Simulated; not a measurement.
## NbP (0 0 1) on germanium (1 1 1) (film strained to the substrate, started from cuts of the bulks and a machine-learned relaxation; slabs Ge40 and Nb24P24, which can lie off the formulas)

A periodic stack without vacuum, NbP (0 0 1) on germanium (1 1 1) (film strained to the substrate, started from cuts of the bulks and a machine-learned relaxation; slabs Ge40 and Nb24P24, which can lie off the formulas): substrate slab Ge40, film Nb24P24, surface cells [[-3, 2], [-1, -1]] and [[3, 1], [0, 2]], film strained by +1.4 and +5.4 %, outermost planes Ge/Ge and P/Nb as cut, which need not be the usual terminations and can put a slab off its formula.

The start was prepared with a machine-learned potential, and the result is one local minimum, with the in-plane cell held and forces under 0.04 eV/Å; the film can end far from its bulk form.

Computed with PBE (plane waves to 420 eV, PAW). Scalar-relativistic, without spin–orbit coupling; the runs are not spin-polarised; PBE gaps are too small against experiment. Its k-point mesh 3×4×1, Fermi–Dirac width 0.05 eV.

* **interface area**: 71.8 Å²
* **period**: 23.71 Å
* **heights between the nearest atoms of the two slabs at the two interfaces**: 0.25 and 0.66 Å
* **Ge–Nb contacts across the interfaces within 1.22 times the sum of covalent radii**: 34, mean 2.71 Å
* **Ge–P contacts across the interfaces within 1.22 times the sum of covalent radii**: 18, mean 2.58 Å

```
CELL_PARAMETERS angstrom
     10.77485    -0.00386    -0.15623
      2.30637     6.65637    -0.37551
      0.28335     1.62709    23.65206
ATOMIC_POSITIONS crystal
  Ge 0.66714 0.46903 0.02029
  Ge 0.32446 0.63654 0.01532
  Ge 0.66591 0.96725 0.01569
  Ge 0.32056 0.14143 0.02121
  Ge 0.99468 0.81455 0.01770
  Ge 0.81403 0.15715 0.10432
  Ge 0.42940 0.34279 0.10508
  Ge 0.59190 0.76099 0.10554
  Ge 0.19710 0.96112 0.10347
  Ge 0.01690 0.53622 0.09785
  Ge 0.81065 0.81270 0.13882
  Ge 0.39613 0.02420 0.14662
  Ge 0.61949 0.41435 0.15017
  Ge 0.21732 0.60862 0.14056
  Ge 0.00781 0.22147 0.14742
  Ge 0.81266 0.80508 0.24621
  Ge 0.40604 0.01506 0.25111
  Ge 0.61592 0.41765 0.25511
  Ge 0.21870 0.60586 0.24690
  Ge 0.01227 0.22012 0.25305
  Ge 0.81544 0.48113 0.29228
  Ge 0.41102 0.67948 0.28838
  Ge 0.61125 0.07477 0.28013
  Ge 0.21389 0.28179 0.28935
  Ge 0.01692 0.87226 0.27840
  Ge 0.81648 0.47900 0.39924
  Ge 0.40997 0.68488 0.39517
  Ge 0.61443 0.07659 0.38433
  Ge 0.22044 0.28097 0.39580
  Ge 0.01661 0.87584 0.38295
  Ge 0.81677 0.13326 0.41867
  Ge 0.42931 0.34073 0.42858
  Ge 0.60874 0.75529 0.43168
  Ge 0.20275 0.95399 0.42805
  Ge 0.02353 0.55016 0.43196
  Ge 0.81861 0.86810 0.48845
  Ge 0.50027 0.32221 0.53546
  Ge 0.50726 0.82091 0.53591
  Ge 0.13736 0.00298 0.53526
  Ge 0.13093 0.50943 0.53614
  Nb 0.15876 0.72565 0.86896
  Nb 0.15986 0.22461 0.86849
  Nb 0.49302 0.05861 0.86925
  Nb 0.49065 0.55938 0.86946
  Nb 0.82551 0.89275 0.86900
  Nb 0.82454 0.39183 0.86858
  Nb 0.14955 0.47379 0.98452
  Nb 0.16219 0.97573 0.98642
  Nb 0.49820 0.80327 0.98693
  Nb 0.49138 0.30492 0.98769
  Nb 0.83650 0.63120 0.98309
  Nb 0.82744 0.14535 0.98681
  P  0.99316 0.55359 0.90466
  P  0.99312 0.06081 0.90752
  P  0.32646 0.88971 0.90752
  P  0.32532 0.38965 0.90780
  P  0.65952 0.72346 0.90715
  P  0.65921 0.22325 0.90779
  P  0.96989 0.84212 0.56078
  P  0.93232 0.35256 0.55418
  P  0.32176 0.15974 0.54689
  P  0.31635 0.66169 0.54692
  P  0.66825 0.99261 0.56024
  P  0.70739 0.46484 0.55406
  Nb 0.98764 0.56322 0.63390
  Nb 0.98776 0.08401 0.63491
  Nb 0.31988 0.90689 0.62964
  Nb 0.32198 0.40513 0.62971
  Nb 0.65443 0.73006 0.63379
  Nb 0.65417 0.25043 0.63478
  Nb 0.98973 0.81624 0.75147
  Nb 0.99129 0.31558 0.75261
  Nb 0.32400 0.14914 0.75188
  Nb 0.32283 0.65031 0.75196
  Nb 0.65672 0.98307 0.75172
  Nb 0.65484 0.48364 0.75290
  P  0.15681 0.73538 0.67140
  P  0.15741 0.23754 0.67174
  P  0.48666 0.07049 0.67141
  P  0.48631 0.57304 0.67176
  P  0.82152 0.90440 0.67169
  P  0.82154 0.40473 0.67478
  P  0.15801 0.48060 0.78983
  P  0.15752 0.97984 0.78972
  P  0.49026 0.81431 0.79032
  P  0.48986 0.31372 0.79029
  P  0.82376 0.64782 0.79010
  P  0.82418 0.14659 0.79001
```
